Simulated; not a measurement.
Given:

```
AgBr
1.0
    0.00000     2.97772     2.97772
    2.97772     0.00000     2.97772
    2.97772     2.97772     0.00000
Br Ag
1 1
Direct
  0.00000   0.00000   0.00000
  0.50000   0.50000   0.50000
```

No spin polarisation.

Computed with r2SCAN (PAW; 500 eV plane waves; scalar-relativistic without spin-orbit coupling). Γ-centred 10×10×10 mesh, Fermi–Dirac width 0.05 eV.

**Question.** What gap character does the calculation give?

**Answer.** Indirect, L → Γ.

**Question.** Predict the pressure.

**Answer.** -3.15 GPa.

**Question.** What is the computed space group?

**Answer.** Fm-3m (No. 225).

The cells carry an imposed strain or load. Stability against distortions was not tested. The cell was made from AgBr in the rock salt structure (space group Fm-3m, No. 225) by this change: isotropic strain +2.95 %.
